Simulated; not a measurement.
Te vacancy (V_Te) in an ideal free-standing model of monolayer Te (α-tellurene, P-3m1, three atoms per cell)

Level of theory: PBE, PAW (plane waves to 420 eV). The supercell holds 27 host sites (3×3×1 repeats of a cell of 3 atoms), with a 3×3×1 Γ-centred k-point sampling for the final energies. Site at the start: the Te(2) site, a three-fold Te in an outer layer of the sheet. A cell of this size leaves errors of a few tenths of an eV.  Spin–orbit coupling is left out, which matters for these heavy elements. Each state is the lowest found from its start.

Formation energies E_f are those of the neutral cell. Chemical conditions: host crystal and elements as references (Δμ(Te) = 0.092 eV; only phases computed here count, gases as isolated molecules at 0 K). Reference phases: Te: trigonal Te. Δμ(Te) is positive because the sheet is less stable than trigonal Te: the removed atom is counted at the sheet's own energy per atom.

In at least one state atoms left their starting sites on relaxation (a large move, or an atom on the emptied site), so the name describes the start.

```
charge         moment (μB)  point group  largest move off a lattice site (Å)  E_f, host crystal and elements as references (eV)  above the lowest spin state (eV)
------  ------------------  -----------  -----------------------------------  -------------------------------------------------  --------------------------------
0       not spin-polarised           Cs                                 1.80                                               0.29                              0.00
0                      0.0           Cs                                 1.80                                               0.29                              0.00
```

Point groups are those of the whole cell at tolerances of 0.03 and 0.1 Å ("near" where only the looser one holds); none is given for unsettled states.

Starting moments that weren't kept: charge 0 began with 2 μB and ended with 0.0.

All states together cost very roughly 6 core-hours.
